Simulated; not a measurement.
This input is the reference run, Sn in the diamond structure (space group Fd-3m, No. 227; relaxed with 0.1 eV smearing), computed with Kohn–Sham DFT with the PBE functional, run with PAW and 420 eV plane waves, scalar-relativistic without spin-orbit coupling:

Input:
```yaml
crystal:
  lattice:
    - [0, 3.3280848842, 3.3280848842]
    - [3.3280848842, 0, 3.3280848842]
    - [3.3280848842, 3.3280848842, 0]
  atoms:
    - { symbol: Sn, position: [0, 0, 0] }
    - { symbol: Sn, position: [0.25, 0.25, 0.25] }
basis: { ecutwfc: 420, ecutrho_ratio: 4, xc_grid: 2, fft_grid_basis: typed }
kpoints: { mp_grid: { grid: [15, 15, 15] } }
hamiltonian:
  xc: pbe
  dispersion: none
  pseudopotentials: { kind: paw }
scf: { occupations: { method: fermi_dirac, width: 0.1 } }
relax: { f_tol: 0.005, max_steps: 30, cell: { stress_tol: 0.01 } }
output: { forces: true, stress: true }
checkpoint: { write: state.ck, write_every: 1000 }
```

### Question
Write the input for this change: tensor shear ε_xy = +0.86 % (engineering shear γ = 0.0172); the atoms relax in the strained cell.

### Answer
Input:
```yaml
crystal:
  lattice:
    - [0.02862153, 3.3280848842, 3.3280848842]
    - [3.3280848842, 0.02862153, 3.3280848842]
    - [3.3567064142, 3.3567064142, 0]
  atoms:
    - { symbol: Sn, position: [0, 0, 0] }
    - { symbol: Sn, position: [0.25, 0.25, 0.25] }
basis: { ecutwfc: 420, ecutrho_ratio: 4, xc_grid: 2, fft_grid_basis: typed }
kpoints: { mp_grid: { grid: [15, 15, 15] } }
hamiltonian:
  xc: pbe
  dispersion: none
  pseudopotentials: { kind: paw }
scf: { occupations: { method: fermi_dirac, width: 0.1 }, convergence: { dr2_threshold: 0.0000000002 } }
relax: { f_tol: 0.005, max_steps: 50 }
output: { forces: true, stress: true }
checkpoint: { write: state.ck, write_every: 1000 }
```
This is the input that was run.

Whether these cells are dynamically stable was not tested.
